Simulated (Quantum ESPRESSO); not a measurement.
Checking a run of Quantum ESPRESSO on Ba5As3 (P6_3/mcm, 16 atoms in the cell). The aim is a self-consistent single point with DFT, LDA (PZ), plane waves, GBRV 1.5 ultrasoft (LDA) pseudopotentials.

Cell that was meant: a = 9.5482 Å, b = 9.5482 Å, c = 7.7527 Å, α = 90.00°, β = 90.00°, γ = 120.00°.

Part of the input:

```fortran
   ecutrho = 200,
   occupations = 'smearing',
   smearing = 'fermi-dirac',
   degauss = 0.3,
/
&electrons
   conv_thr = 1.0e-11,
```

Log, with long lists cut:

```
     G-vector sticks info
     --------------------
     sticks:   dense  smooth     PW     G-vecs:    dense   smooth      PW
   [... lines left out ...]
        k(    7) = (   0.3333333   0.5773503   0.0000000), wk =   0.1111111
        k(    8) = (   0.3333333   0.5773503   0.3078978), wk =   0.2222222
        k(    9) = (   0.3333333   0.5773503  -0.6157956), wk =   0.1111111

     Dense  grid:   197291 G-vectors     FFT dimensions: (  81,  81,  72)

     Smooth grid:   141245 G-vectors     FFT dimensions: (  75,  75,  60)

     Initial potential from superposition of free atoms

     starting charge     129.8716, renormalised to     130.0000

     negative rho (up, down):  9.690E-01 0.000E+00
     Self-consistent Calculation

     iteration #  1     ecut=    40.00 Ry     beta= 0.70

     Threshold (ethr) on eigenvalues was too large:
     Diagonalizing with lowered threshold

     c_bands:  1 eigenvalues not converged

     negative rho (up, down):  8.604E-01 0.000E+00

     total energy              =    -953.96183708 Ry
     estimated scf accuracy    <       0.12416122 Ry

     iteration #  2     ecut=    40.00 Ry     beta= 0.70

     negative rho (up, down):  8.521E-01 0.000E+00

     total energy              =    -953.93204533 Ry
   [... lines left out ...]
     c_bands:  1 eigenvalues not converged
     c_bands:  1 eigenvalues not converged
     c_bands:  1 eigenvalues not converged
     c_bands:  1 eigenvalues not converged
     c_bands:  2 eigenvalues not converged

     negative rho (up, down):  8.277E-01 0.000E+00

     total energy              =    -954.00761651 Ry
     estimated scf accuracy    <          2.5E-10 Ry

     iteration # 12     ecut=    40.00 Ry     beta= 0.70
     c_bands:  1 eigenvalues not converged
     c_bands:  1 eigenvalues not converged

     negative rho (up, down):  8.277E-01 0.000E+00
     End of self-consistent calculation

     the Fermi energy is     8.8212 ev

!    total energy              =    -954.00761651 Ry
     estimated scf accuracy    <          5.5E-12 Ry
     smearing contrib. (-TS)   =     -15.17226886 Ry
     internal energy E=F+TS    =    -938.83534766 Ry

     convergence has been achieved in  12 iterations

     negative rho (up, down):  8.277E-01 0.000E+00

     Forces acting on atoms (cartesian axes, Ry/au):

     atom    1 type  1   force =     0.00440821   -0.00763524    0.00000000
     atom    2 type  1   force =    -0.00440821    0.00763524   -0.00000000
     atom    3 type  1   force =     0.00881641   -0.00000000    0.00000000
     atom    4 type  1   force =    -0.00881641    0.00000000    0.00000000
   [... lines left out ...]
     Total force =     0.023436     Total SCF correction =     0.000002
   [... lines left out ...]

     negative rho (up, down):  8.277E-01 0.000E+00
          total   stress  (Ry/bohr**3)                   (kbar)     P=        4.81
   0.00008148   0.00000000   0.00000000           11.99        0.00        0.00
   0.00000000   0.00008148   0.00000000            0.00       11.99        0.00
   0.00000000   0.00000000  -0.00006488            0.00        0.00       -9.54

   JOB DONE.
```

Question: Is this run sound? If not, what is wrong?

Answer: The run is not sound. The fault is a smearing width that is far too large. A width of 0.3 Ry, which is several electronvolts, moves electrons far across the Fermi level or the gap, and the free energy and its derivatives carry a large smearing term. To fix it, use a width small against the gap or band features. The run converged in 12 iterations without an error; against the sound input the free energy drops by 8.91 eV/atom, the pressure goes from -2.69 to 0.48 GPa and the largest force, on Ba, keeps its size of 0.227 eV/Å but points the opposite way, so its size alone hides the fault. Both runs hold only 78 bands for 130 electrons. At the large width, bands above these would be partly filled too, so the sizes of these shifts also depend on the number of bands. The full log also holds: “c_bands:  3 eigenvalues not converged” and “c_bands:  2 eigenvalues not converged”.

The sound input it was made from differs as follows (other fixes are possible):
```diff
-   degauss = 0.3,
+   degauss = 0.0036749,
```

With that input, the run converged in 14 iterations: free energy E − TS -12837.3349 eV; Fermi level (on the code's own zero) 7.59 eV; pressure -2.69 GPa; largest force (vector length) 0.227 eV/Å (DFT, LDA (PZ), plane waves, GBRV 1.5 ultrasoft (LDA) pseudopotentials).

On the sound input: the starting cell comes from a database of computed structures (which also holds hypothetical and non-ambient phases and stackings), without a prior relaxation at this level. The run gives no clean gap (levels at the Fermi energy touch, overlap or are partly filled at this smearing), which alone does not show that the compound is a metal.
